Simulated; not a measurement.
Consider this model of amorphous Al36O54 on wurtzite GaN (1-100). Atoms 1 to 120 are the crystal's; the lateral cell is the crystal's, and c was relaxed. No test for moments was run.

```
CELL_PARAMETERS angstrom
      9.65543     0.00000     0.00000
      0.00000    10.48619     0.00000
      0.00000     0.00000    24.84007
ATOMIC_POSITIONS crystal
  Ga 0.00977 0.24815 0.01847
  Ga 0.00817 0.75656 0.00748
  Ga 0.34362 0.24653 0.02157
  Ga 0.34140 0.75460 0.01079
  Ga 0.67790 0.24412 0.01889
  Ga 0.67471 0.76247 0.01287
  Ga 0.16883 0.99951 0.05349
  Ga 0.17448 0.50853 0.04658
  Ga 0.50697 0.99899 0.05515
  Ga 0.51432 0.50943 0.04765
  Ga 0.84056 0.99946 0.05141
  Ga 0.84475 0.51079 0.04559
  Ga 0.17130 0.25499 0.12646
  Ga 0.17138 0.75373 0.12400
  Ga 0.50710 0.25540 0.12661
  Ga 0.50442 0.75316 0.12534
  Ga 0.83906 0.25543 0.12569
  Ga 0.83931 0.75388 0.12444
  Ga 0.00262 0.00472 0.16378
  Ga 0.00509 0.50587 0.16131
  Ga 0.33607 0.00467 0.16366
  Ga 0.33817 0.50539 0.16090
  Ga 0.67199 0.00480 0.16369
  Ga 0.67309 0.50588 0.16156
  Ga 0.00176 0.25616 0.23736
  Ga 0.00249 0.75571 0.23691
  Ga 0.33486 0.25612 0.23724
  Ga 0.33459 0.75549 0.23658
  Ga 0.66850 0.25615 0.23746
  Ga 0.66820 0.75577 0.23704
  Ga 0.16681 0.00623 0.27509
  Ga 0.16921 0.50628 0.27446
  Ga 0.49974 0.00584 0.27429
  Ga 0.50051 0.50652 0.27454
  Ga 0.83377 0.00598 0.27493
  Ga 0.83533 0.50681 0.27430
  Ga 0.16568 0.25804 0.34945
  Ga 0.16766 0.75664 0.34913
  Ga 0.49610 0.25829 0.34893
  Ga 0.49592 0.75607 0.34926
  Ga 0.83092 0.25769 0.34840
  Ga 0.83208 0.75735 0.34876
  Ga 0.99609 0.00796 0.38592
  Ga 0.00038 0.50834 0.38632
  Ga 0.33018 0.00582 0.38605
  Ga 0.33160 0.50708 0.38962
  Ga 0.66036 0.00744 0.38482
  Ga 0.66523 0.50697 0.38642
  Ga 0.99220 0.26170 0.45972
  Ga 0.00120 0.76052 0.45948
  Ga 0.33258 0.25788 0.46333
  Ga 0.32668 0.75799 0.46629
  Ga 0.65264 0.26167 0.45976
  Ga 0.65967 0.75787 0.45889
  Ga 0.15790 0.01441 0.49611
  Ga 0.16034 0.49792 0.50098
  Ga 0.48769 0.00174 0.49640
  Ga 0.50161 0.50127 0.49991
  Ga 0.82014 0.01127 0.49285
  Ga 0.83248 0.51632 0.49807
  N  0.00471 0.06578 0.01466
  N  0.01095 0.56407 0.00265
  N  0.33911 0.06296 0.02138
  N  0.34542 0.56476 0.00955
  N  0.67128 0.06157 0.01811
  N  0.67936 0.57460 0.00721
  N  0.17512 0.31888 0.05096
  N  0.17420 0.81201 0.04875
  N  0.51271 0.31915 0.05039
  N  0.50485 0.81274 0.05077
  N  0.84236 0.32044 0.04921
  N  0.84380 0.81320 0.04995
  N  0.16880 0.06664 0.12686
  N  0.17126 0.56589 0.12241
  N  0.50451 0.06741 0.12801
  N  0.50687 0.56549 0.12345
  N  0.83784 0.06710 0.12571
  N  0.83984 0.56574 0.12221
  N  0.00477 0.31768 0.16217
  N  0.00523 0.81645 0.16181
  N  0.33861 0.31724 0.16186
  N  0.33710 0.81639 0.16169
  N  0.67306 0.31776 0.16233
  N  0.67169 0.81634 0.16180
  N  0.00045 0.06795 0.23782
  N  0.00254 0.56756 0.23623
  N  0.33303 0.06803 0.23750
  N  0.33504 0.56736 0.23571
  N  0.66781 0.06786 0.23771
  N  0.66854 0.56762 0.23649
  N  0.16811 0.31825 0.27394
  N  0.16889 0.81794 0.27405
  N  0.50098 0.31859 0.27358
  N  0.50022 0.81743 0.27386
  N  0.83504 0.31878 0.27353
  N  0.83515 0.81795 0.27364
  N  0.16345 0.06933 0.34935
  N  0.16795 0.56868 0.34920
  N  0.49490 0.06939 0.34792
  N  0.49683 0.56824 0.34960
  N  0.82976 0.06916 0.34904
  N  0.83306 0.56946 0.34889
  N  0.99687 0.32045 0.38493
  N  0.00050 0.82020 0.38473
  N  0.33036 0.31940 0.38654
  N  0.33097 0.81712 0.38863
  N  0.66457 0.31943 0.38410
  N  0.66315 0.81966 0.38414
  N  0.98923 0.07418 0.46086
  N  0.00294 0.57180 0.46080
  N  0.32715 0.06817 0.45970
  N  0.32800 0.56997 0.46716
  N  0.65215 0.07083 0.45875
  N  0.66395 0.57143 0.46034
  N  0.15896 0.31368 0.49624
  N  0.15709 0.82566 0.50263
  N  0.49534 0.32195 0.49710
  N  0.49917 0.81366 0.50077
  N  0.82343 0.32713 0.49621
  N  0.82963 0.82741 0.49026
  Al 0.08008 0.53235 0.64059
  Al 0.33774 0.01927 0.94853
  Al 0.87986 0.66193 0.84533
  Al 0.51639 0.26726 0.90690
  Al 0.30471 0.07515 0.61410
  Al 0.80117 0.26541 0.56487
  Al 0.82280 0.06023 0.83661
  Al 0.80341 0.54367 0.72543
  Al 0.14192 0.27941 0.57199
  Al 0.89615 0.83421 0.76596
  Al 0.74446 0.08161 0.71851
  Al 0.14843 0.80943 0.58058
  Al 0.38283 0.77741 0.87635
  Al 0.65182 0.29005 0.78924
  Al 0.02614 0.84152 0.66799
  Al 0.36233 0.48842 0.94036
  Al 0.33016 0.33267 0.80159
  Al 0.64114 0.00534 0.60029
  Al 0.86977 0.32555 0.65993
  Al 0.60401 0.50368 0.63374
  Al 0.34880 0.84358 0.66205
  Al 0.69007 0.79466 0.66385
  Al 0.64736 0.03255 0.94177
  Al 0.01560 0.48812 0.93083
  Al 0.32521 0.35087 0.67698
  Al 0.02623 0.00978 0.94135
  Al 0.68435 0.82651 0.87638
  Al 0.21442 0.58627 0.85161
  Al 0.23779 0.84861 0.77235
  Al 0.41685 0.09311 0.73879
  Al 0.84432 0.76804 0.56008
  Al 0.50230 0.74771 0.57525
  Al 0.33120 0.57257 0.72349
  Al 0.18616 0.26106 0.90666
  Al 0.85212 0.26426 0.90138
  Al 0.69058 0.52929 0.93268
  O  0.85491 0.19995 0.70119
  O  0.01204 0.84577 0.94424
  O  0.78670 0.23377 0.83315
  O  0.34715 0.85109 0.94175
  O  0.86991 0.65042 0.77393
  O  0.51289 0.77546 0.65281
  O  0.96437 0.27639 0.60018
  O  0.67769 0.98234 0.66819
  O  0.53999 0.43695 0.92558
  O  0.31418 0.74078 0.72170
  O  0.47202 0.03691 0.57390
  O  0.76126 0.09767 0.56280
  O  0.45813 0.47381 0.67984
  O  0.59471 0.14927 0.75109
  O  0.83112 0.99887 0.77053
  O  0.09811 0.69596 0.63927
  O  0.70559 0.42247 0.75375
  O  0.18342 0.92694 0.64181
  O  0.85532 0.60263 0.56302
  O  0.18606 0.08760 0.92353
  O  0.30024 0.50530 0.79159
  O  0.96810 0.86251 0.59324
  O  0.53604 0.57591 0.57283
  O  0.93381 0.47495 0.68031
  O  0.85392 0.81603 0.69449
  O  0.32657 0.77808 0.59060
  O  0.70219 0.61651 0.67297
  O  0.14437 0.46473 0.57936
  O  0.48094 0.09791 0.92221
  O  0.39724 0.02173 0.67397
  O  0.68651 0.00066 0.87310
  O  0.27958 0.24913 0.62471
  O  0.86110 0.83045 0.83903
  O  0.34680 0.25777 0.73656
  O  0.23360 0.75724 0.83205
  O  0.19358 0.45389 0.90909
  O  0.65994 0.85707 0.94918
  O  0.73420 0.65463 0.88868
  O  0.20162 0.26419 0.83821
  O  0.53090 0.80350 0.84186
  O  0.69255 0.22581 0.93835
  O  0.49871 0.30126 0.83405
  O  0.02964 0.59144 0.86956
  O  0.17738 0.10058 0.56185
  O  0.36311 0.61787 0.89499
  O  0.07057 0.85613 0.74220
  O  0.92636 0.09921 0.89445
  O  0.32998 0.98784 0.77961
  O  0.02109 0.29940 0.94224
  O  0.68513 0.83106 0.58784
  O  0.83739 0.43607 0.91388
  O  0.34686 0.29849 0.94650
  O  0.20418 0.47617 0.68941
  O  0.71137 0.35964 0.61827
```

These are PBE, scalar-relativistic without spin-orbit coupling (plane waves to 420 eV, PAW) values and carry that method's errors.

The film was packed at random, melted and quenched on the CHGNet potential while the crystal's atoms were held, annealed with the faces free, and all was then relaxed with DFT. O and N atoms were pushed apart under 1.9 Å during the dynamics, to hinder bonds among them. The hot cell started wider than the set density and was brought back towards it in steps. It is the lowest in DFT energy of 8 quenches. It is a model cell: composition and starting density were chosen by hand. No dispersion term was used.

Bonds are counted up to Ga-Ga 2.68 Å, Ga-N 2.24 Å, Ga-Al 2.67 Å, Ga-O 2.26 Å, N-N 1.70 Å, N-Al 2.30 Å, N-O 1.64 Å, Al-Al 2.66 Å, Al-O 2.22 Å, O-O 1.58 Å. Two cations that share two anions don't count as bonded, nor two that share one unless they lie closer than Ga-Ga 2.61 Å, Ga-Al 2.60 Å, Al-Al 2.59 Å.

Which bonds join crystal and film, and how many per nm² of interface (two interfaces a cell)?

Ga-O: 12 (5.9 per nm²), N-Al: 11 (5.4 per nm²).

Give the coordination and bond lengths of the film's atoms.


```json
{
  "Mean coordination of Al by anions": "4.44 (20 with 4, 16 with 5)",
  "Mean coordination of O": "2.98 (7 with 2, 41 with 3, 6 with 4)",
  "Mean Al-O bond": "1.832 Å (spread 0.079 Å, 149 counted)",
  "Bond angle at Al": "mean 107.4°, spread 20.4°",
  "Bond angle at O": "mean 116.5°, spread 16.8°"
}
```
